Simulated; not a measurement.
**Uncharged defects in Cu (fcc): r2SCAN from PBE**

Each row is the formation energy of a neutral defect against the perfect crystal and the reservoirs named with it. Values in eV. V_X is an empty X site, X_Y an X atom on a Y site, X_i an atom off the sites. Rows that turn metallic or change their spin order or moment between the two levels are left out.

All numbers come from an electronic-structure code, plane waves with PAW, its PAW set soft_1, cutoff 420 eV, 500 eV for r2SCAN. The structures are at rest with PBE, within the held lattices; other levels are single points on them. Neutral cells; Fermi-Dirac smearing of at most 0.10 eV in the solids, energies taken to zero width. The lattices are those relaxed with PBE, so at other levels the solids can be strained, which adds to the spread. A dispersion term (D3(BJ), or D4 for r2SCAN) was computed beside these levels and is taken off wherever the name lacks it. Space groups of crystals are read within 0.01 Å. Nuclei at rest; no vibrational terms. The runs are scalar-relativistic, without spin-orbit coupling. No correction for cell size. Mesh and cell size may move defect energies by 0.1 eV or more.
- A cell is symmetric and got no random move, so less symmetric positions weren't tried (all rows).
- A relaxation starts from a structure prepared with the learned potential CHGNet (all rows).
- A relaxation runs on a coarser mesh than the energies (all rows).

| system | spin state with PBE | PBE | r2SCAN |
|---|---|---|---|
| 1. Zr_Cu (64 sites; Zr (hcp)) | solids without spin | 0.52 | 0.27 |
| 2. Zn_Cu (32 sites; Zn (hcp)) | solids without spin | -0.31 | -0.42 |
| 3. Re_Cu (64 sites; Re (hcp)) | solids without spin | 2.06 | 2.01 |
| 4. Si_Cu (64 sites; Si (diamond)) | solids without spin | -0.27 | -0.26 |
| 5. Os_Cu (64 sites; Os (hcp)) | solids without spin | 1.58 | 1.50 |
| 6. Sn_Cu (64 sites; Sn (white tin)) | solids without spin | 0.42 | (withheld) |
| 7. Pt_Cu (64 sites; Pt (fcc)) | solids without spin | -0.51 | -0.75 |
| 8. Au_Cu (64 sites; Au (fcc)) | solids without spin | 0.03 | -0.21 |

Task: Use a least-squares line through the complete rows, the r2SCAN value on the PBE value, to estimate the missing value.

Result: With x = the PBE value and y = the r2SCAN value, the seven complete rows give Σx = 3.10, Σy = 2.14, Σx² = 7.4404, Σxy = 7.2276. The slope is b = (nΣxy − ΣxΣy)/(nΣx² − (Σx)²) = 1.035 and the intercept a = (Σy − bΣx)/n = -0.153 eV. The fitted rows themselves scatter about the line by 0.09 eV (root mean square; median size 0.07), most for row 4 (0.17). For row 6, x = 0.42 gives y = -0.153 + (1.035) × (0.42) = 0.28 eV. The run itself gives 0.06 eV, so the line misses by 0.22 eV.
